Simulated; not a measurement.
The reference is Ti in the hcp (Mg type) structure (space group P6_3/mmc, No. 194; a = 2.9398 Å, c = 4.6540 Å; relaxed with 0.1 eV smearing). Axes: x lies along a and z along c of the hexagonal cell.

Calculations: unnamed code, PBE, PAW, cutoff 420 eV, no spin-orbit coupling.

Base values:

```
Item        Value
--------  -------
Pressure  0.0 GPa
```

Perturbation: uniaxial strain ε_xx = −1.50 %, all other strain components held at zero, atoms relaxed at fixed cell.

### Question
What happens to the pressure?

### Answer
The pressure (mean of the normal stresses, compression positive) goes from zero to 1.7 GPa.

### Question
What happens to the energy relative to the base?

### Answer
The energy goes up by 2.0 meV/atom.

### Question
How does this affect the largest internal atomic displacement?

### Answer
The largest internal atomic displacement comes out as 0.016 Å.

No phonon test of stability was made. All final runs are without spin polarisation.
